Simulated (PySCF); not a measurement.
PySCF 2.14.0, HF/cc-pvdz, df: c1coc(-c2ccc(-c3ccc4c(c3)sc3ccccc34)o2)c1, 35 atoms. The geometry is a generated start, not checked to be a minimum at this level.

```yaml
task: energy
method: hf
basis: cc-pvdz
two_electron_scheme: density fitting
mf.init_guess: minao (default)
mf.DIIS: CDIIS (default)
mf.diis_space: 8 (default)
mf.conv_tol: 1e-09 (default)
basis_functions: 386
```

On 4 threads, 1 BLAS thread. Build: conda-forge: OpenMP (GNU), OpenBLAS with its own threads, libcint, Libxc. One run each, on a shared machine, so no times are given.

Values of mol.max_memory tried: 8000 MB, 4000 MB, 2000 MB, 1000 MB, 500 MB, 300 MB, 200 MB.

Task: How low can the memory setting go, and what changes on the way?

Result: It runs down to 200 MB, the lowest tried, with the same result. At 8000 MB: fitted integrals in memory. From 1000 MB down: fitted integrals in a file.

```json
[
 {"mol.max_memory": "8000 MB", "path": "fitted integrals in memory", "peak memory": "2.3 GiB"},
 {"mol.max_memory": "4000 MB", "path": "fitted integrals in memory", "peak memory": "2.0 GiB"},
 {"mol.max_memory": "2000 MB", "path": "fitted integrals in memory", "peak memory": "1.5 GiB"},
 {"mol.max_memory": "1000 MB", "path": "fitted integrals in a file", "peak memory": "0.57 GiB"},
 {"mol.max_memory": "500 MB", "path": "fitted integrals in a file", "peak memory": "0.34 GiB"},
 {"mol.max_memory": "300 MB", "path": "fitted integrals in a file", "peak memory": "0.26 GiB"},
 {"mol.max_memory": "200 MB", "path": "fitted integrals in a file", "peak memory": "0.22 GiB"}
]
```

Peak memory is the kernel's count for the largest process, libraries included and scratch files not. The peak passes the setting at 200 MB: it is no hard cap.
